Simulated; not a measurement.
Data:

End structure of a 2x2 cell of the clean (110) surface of bcc Nb:

```yaml
crystal:
  lattice:
    - [5.73464, 0.00000, 0.00000]
    - [-1.91155, 5.40667, 0.00000]
    - [0.00000, 0.00000, 26.50000]
  atoms:
    - { symbol: Nb, position: [0.25000, 0.25000, 0.37163] }
    - { symbol: Nb, position: [0.25000, 0.75000, 0.37163] }
    - { symbol: Nb, position: [0.75000, 0.25000, 0.37163] }
    - { symbol: Nb, position: [0.75000, 0.75000, 0.37163] }
    - { symbol: Nb, position: [0.00000, 0.00000, 0.45524] }
    - { symbol: Nb, position: [0.00000, 0.50000, 0.45524] }
    - { symbol: Nb, position: [0.50000, 0.00000, 0.45524] }
    - { symbol: Nb, position: [0.50000, 0.50000, 0.45524] }
    - { symbol: Nb, position: [0.25000, 0.25000, 0.54476] }
    - { symbol: Nb, position: [0.25000, 0.75000, 0.54476] }
    - { symbol: Nb, position: [0.75000, 0.25000, 0.54476] }
    - { symbol: Nb, position: [0.75000, 0.75000, 0.54476] }
    - { symbol: Nb, position: [0.00000, 0.00000, 0.62837] }
    - { symbol: Nb, position: [0.00000, 0.50000, 0.62837] }
    - { symbol: Nb, position: [0.50000, 0.00000, 0.62837] }
    - { symbol: Nb, position: [0.50000, 0.50000, 0.62837] }
```

Model: 16-atom slab, 6.8 Å thick at the start (thin: gaps and levels are the slab's own), 5x5x1 mesh, Fermi-Dirac 0.1 eV, dipole correction, 8 atoms held, the rest relaxed; held to the start's symmetry, so lower structures may exist; no spin, no spin-orbit, no U.

Q: Predict the work function of the top face from the program with PBE.

A: 4.47 eV
